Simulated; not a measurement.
Diamond-structure Si under biaxial tension (which lowers its symmetry to I4_1/amd; not the β-tin phase), r2SCAN with spin-orbit coupling, rigid bands: Condition of this run: biaxial stress in (001) of -1.8 GPa (compression positive) (the target of the relaxation). band gap 0.56 eV, N_c = 9.86e18 cm⁻³ and N_v = 4.81e18 cm⁻³ at 300 K, conductivity masses along z (a = (0.00, 2.75, 2.69) Å; b = (2.75, 0.00, 2.69) Å; c = (2.75, 2.75, 0.00) Å) of 0.931 mₑ (electrons) and 0.317 mₑ (holes). Take k_BT = 0.02585 eV.

### Question
What thermal injection velocity √(2k_BT/πm) limits a ballistic channel along the direction named?

### Answer
5.58e6 cm/s for electrons and 9.56e6 cm/s for holes, a ratio of √(m_h/m_e) = 0.584, for dilute carriers.

### Question
Find the intrinsic carrier density and the intrinsic Fermi level.

### Answer
n_i = √(N_c N_v) exp(−E_g/2k_BT) = 6.89e18 × exp(−10.83) = 1.4e14 cm⁻³. The level lies (k_BT/2) ln(N_v/N_c) = -9 meV from mid-gap (positive towards the conduction band). Each 0.1 eV added to the gap lowers n_i by a factor of 6.9.

### Question
A film of it is 8 nm thick, with its normal along the direction named. Estimate the confinement energies in an infinite well.

### Answer
ħ²π²/(2m t²) = 0.376 eV·nm²/(m/mₑ × t²) gives 6.31 meV for electrons and 18.5 meV for holes, so the gap would widen to about 0.58 eV. Finite barriers and nonparabolic bands lower this, and with several valleys or bands at the same edge energy the heaviest mass along the normal sets the lowest level, not this average. Here the strain splits the valence bands, so their splitting counts too.

Rigid, parabolic bands with the computed gap; masses take one relaxation time for all states. Geometry: cell and atoms relaxed with PBEsol.
